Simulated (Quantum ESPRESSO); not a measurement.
Checking a run of Quantum ESPRESSO on AlAg₉S₆ (P1, 16 atoms in the cell). The aim is a self-consistent single point with DFT, PBEsol, plane waves, PSlibrary PAW (PBE) pseudopotentials.

Input as run:

```fortran
&control
 calculation = 'scf',
 prefix = 'al(ag3s2)3',
 outdir = './out',
 pseudo_dir = './',
 verbosity = 'high',
 tprnfor = .true.,
 tstress = .true.,
/
&system
 ibrav = 0,
 nat = 16,
 ntyp = 3,
 ecutwfc = 50,
 ecutrho = 300,
 occupations = 'fixed',
 nbnd = 73,
 input_dft = 'pbesol',
/
&electrons
 conv_thr = 1.0d-10,
/
ATOMIC_SPECIES
Al    26.9815  Al.pbe-n-kjpaw_psl.1.0.0.UPF
Ag   107.8682  Ag.pbe-n-kjpaw_psl.1.0.0.UPF
S     32.0600  S.pbe-n-kjpaw_psl.1.0.0.UPF
CELL_PARAMETERS angstrom
   7.8475330000     0.0000000000     0.0000000000
   3.8299930000     6.9842760000     0.0000000000
   3.7418250000     2.1156520000     6.8760510000
ATOMIC_POSITIONS crystal
Al    0.5200000000    0.4700000000    0.5000000000
Ag    0.4600000000    0.0200000000    0.4900000000
Ag    0.0100000000    0.4600000000    0.0400000000
Ag    0.0300000000    0.0600000000    0.4100000000
Ag    0.0500000000    0.4100000000    0.5000000000
Ag    0.8300000000    0.7800000000    0.2500000000
Ag    0.2500000000    0.7800000000    0.1500000000
Ag    0.2900000000    0.1500000000    0.8400000000
Ag    0.1100000000    0.8300000000    0.7800000000
Ag    0.6900000000    0.4100000000    0.9500000000
S     0.2800000000    0.2400000000    0.2200000000
S     0.6100000000    0.6200000000    0.1700000000
S     0.6400000000    0.1300000000    0.6000000000
S     0.6400000000    0.6100000000    0.6100000000
S     0.1600000000    0.5900000000    0.6300000000
S     0.9700000000    0.0400000000    1.0000000000
K_POINTS automatic
2 2 2  0 0 0
```

Output (repeated stretches shortened):

```
     file Al.pbe-n-kjpaw_psl.1.0.0.UPF: wavefunction(s)  3S 3P renormalized
     file Ag.pbe-n-kjpaw_psl.1.0.0.UPF: wavefunction(s)  5S 5P renormalized
     file S.pbe-n-kjpaw_psl.1.0.0.UPF: wavefunction(s)  3S 3P renormalized
     G-vector sticks info
     --------------------
   [... lines left out ...]
        14        S      tau(  14) = (  0.6400000  0.6100000  0.6100000  )
        15        S      tau(  15) = (  0.1600000  0.5900000  0.6300000  )
        16        S      tau(  16) = (  0.9700000  0.0400000  1.0000000  )

     number of k points=     8
                       cart. coord. in units 2pi/alat
        k(    1) = (   0.0000000   0.0000000   0.0000000), wk =   0.2500000
        k(    2) = (   0.0000000   0.0000000  -0.5706424), wk =   0.2500000
        k(    3) = (   0.0000000  -0.5618000   0.1728570), wk =   0.2500000
        k(    4) = (   0.0000000  -0.5618000  -0.3977855), wk =   0.2500000
        k(    5) = (  -0.5000000   0.2741868   0.1877282), wk =   0.2500000
        k(    6) = (  -0.5000000   0.2741868  -0.3829143), wk =   0.2500000
        k(    7) = (  -0.5000000  -0.2876132   0.3605852), wk =   0.2500000
        k(    8) = (  -0.5000000  -0.2876132  -0.2100573), wk =   0.2500000

     Dense  grid:   223099 G-vectors     FFT dimensions: (  81,  90,  90)

     Smooth grid:   121527 G-vectors     FFT dimensions: (  72,  72,  72)

     Initial potential from superposition of free atoms

     starting charge     137.9941, renormalised to     138.0000
     Self-consistent Calculation

     iteration #  1     ecut=    50.00 Ry     beta= 0.70

---- Real-time Memory Report at c_bands before calling an iterative solver
           794 MiB given to the printing process from OS
           363 MiB allocation reported by mallinfo(arena+hblkhd)
------------------

     Threshold (ethr) on eigenvalues was too large:
     Diagonalizing with lowered threshold

---- Real-time Memory Report at c_bands before calling an iterative solver
          1007 MiB given to the printing process from OS
   [... lines left out ...]

---- Real-time Memory Report at c_bands before calling an iterative solver
          1065 MiB given to the printing process from OS
           398 MiB allocation reported by mallinfo(arena+hblkhd)
------------------

     total energy              =   -3581.47548146 Ry
     estimated scf accuracy    <          1.3E-09 Ry

     iteration # 14     ecut=    50.00 Ry     beta= 0.70

---- Real-time Memory Report at c_bands before calling an iterative solver
          1065 MiB given to the printing process from OS
           398 MiB allocation reported by mallinfo(arena+hblkhd)
------------------
     End of self-consistent calculation

     highest occupied, lowest unoccupied level (ev):     5.4927    6.0096

!    total energy              =   -3581.47548146 Ry
     estimated scf accuracy    <          5.5E-11 Ry

      -> PAW hartree energy AE =     670.32880865 Ry
      -> PAW hartree energy PS =    -682.00612803 Ry
      -> PAW xc energy AE      =   -2965.37185137 Ry
      -> PAW xc energy PS      =     221.42781051 Ry
      -> total E_H with PAW    =     232.01896061 Ry
      -> total E_XC with PAW   =   -2975.22235329 Ry

     convergence has been achieved in  14 iterations

     Forces acting on atoms (cartesian axes, Ry/au):

     atom    1 type  1   force =     0.00539998    0.00947498    0.00781683
   [... lines left out ...]

     Total force =     0.062257     Total SCF correction =     0.000013

          total   stress  (Ry/bohr**3)                   (kbar)     P=      -76.44
  -0.00053784   0.00002137   0.00000569          -79.12        3.14        0.84
   0.00002137  -0.00051096  -0.00003439            3.14      -75.16       -5.06
   0.00000569  -0.00003439  -0.00051007            0.84       -5.06      -75.03

   JOB DONE.
```

### Question
Is anything amiss in this input, and did it matter?

### Answer
The run is not sound. The fault is the precision of the structure: the positions are typed to 2 decimals. The rounding moves the atoms, so the energy, forces and stress belong to a slightly different structure. Symmetry plays no part here: the cell is P1 with or without the rounding, and the k-points stay the same. To fix it, type the positions with all their decimals. The run converged in 14 iterations without an error; against the sound input the free energy rises by 4.3 meV/atom, the pressure moves little (-7.65 to -7.64 GPa), the largest force goes from 0.730 to 0.809 eV/Å and the gap on the mesh goes from 0.537 to 0.517 eV.

An input that runs soundly differs in these lines (not the only fix; some lines may just follow from the change or write a value another way):
```diff
-Al    0.5200000000    0.4700000000    0.5000000000
-Ag    0.4600000000    0.0200000000    0.4900000000
-Ag    0.0100000000    0.4600000000    0.0400000000
-Ag    0.0300000000    0.0600000000    0.4100000000
-Ag    0.0500000000    0.4100000000    0.5000000000
-Ag    0.8300000000    0.7800000000    0.2500000000
-Ag    0.2500000000    0.7800000000    0.1500000000
-Ag    0.2900000000    0.1500000000    0.8400000000
-Ag    0.1100000000    0.8300000000    0.7800000000
-Ag    0.6900000000    0.4100000000    0.9500000000
-S     0.2800000000    0.2400000000    0.2200000000
-S     0.6100000000    0.6200000000    0.1700000000
-S     0.6400000000    0.1300000000    0.6000000000
-S     0.6400000000    0.6100000000    0.6100000000
-S     0.1600000000    0.5900000000    0.6300000000
-S     0.9700000000    0.0400000000    1.0000000000
+Al    0.5229500000    0.4717900000    0.5016400000
+Ag    0.4565600000    0.0227300000    0.4869300000
+Ag    0.0118700000    0.4611900000    0.0413100000
+Ag    0.0255100000    0.0591600000    0.4105100000
+Ag    0.0531300000    0.4094000000    0.4976500000
+Ag    0.8290000000    0.7757300000    0.2528300000
+Ag    0.2536700000    0.7787900000    0.1498200000
+Ag    0.2878600000    0.1497000000    0.8408700000
+Ag    0.1088000000    0.8338500000    0.7848700000
+Ag    0.6947800000    0.4121100000    0.9491700000
+S     0.2777200000    0.2422200000    0.2247600000
+S     0.6122200000    0.6184800000    0.1659900000
+S     0.6439600000    0.1294700000    0.6019900000
+S     0.6407500000    0.6113300000    0.6085700000
+S     0.1645200000    0.5923900000    0.6282900000
+S     0.9732100000    0.0435700000    0.9970900000
```

With that input, the run converged in 14 iterations: free energy E − TS -48728.5255 eV; top of the valence band (on the code's own zero) 5.48 eV; gap on the k-point mesh 0.54 eV; pressure -7.65 GPa; largest force (vector length) 0.730 eV/Å (DFT, PBEsol, plane waves, PSlibrary PAW (PBE) pseudopotentials).

On the sound input: the starting cell comes from a database of computed structures (which also holds hypothetical and non-ambient phases and stackings), without a prior relaxation at this level. Its lattice was rescaled by a random factor within 2.5 % of one. With a pressure of about -8 GPa the cell is away from its equilibrium volume at this level.
